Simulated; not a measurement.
Take CdS in the zinc blende structure (space group F-43m, No. 216; a = 5.927 Å) as the base. Axes: x, y, z lie along the cube axes.

Calculations: plane-wave PAW DFT at the PBE level (unnamed code 420 eV), scalar-relativistic without spin-orbit coupling.

For the base:

Band gap: 1.04 eV
Valence-band top at Γ: 0.00, 0.00, 0.00 eV

The change: tensile biaxial strain of 2.50 % in the plane normal to [001], as in epitaxy on a mismatched substrate; the out-of-plane cell vector and the atoms relax.

What happens to the out-of-plane strain, in-plane stress, band gap, valence-band top at Γ and energy relative to the base?

The out-of-plane strain amounts to -3.63 %; the mean in-plane stress (compression positive) comes out as -1.1 GPa; the band gap drops by 0.14 eV to 0.90 eV; the valence-band top at Γ (three highest levels, from the VBM) becomes 0.00, -0.16, -0.16 eV (base: 0.00, 0.00, 0.00 eV); the energy grows by 4.6 meV/atom.

Whether these cells are dynamically stable was not tested.
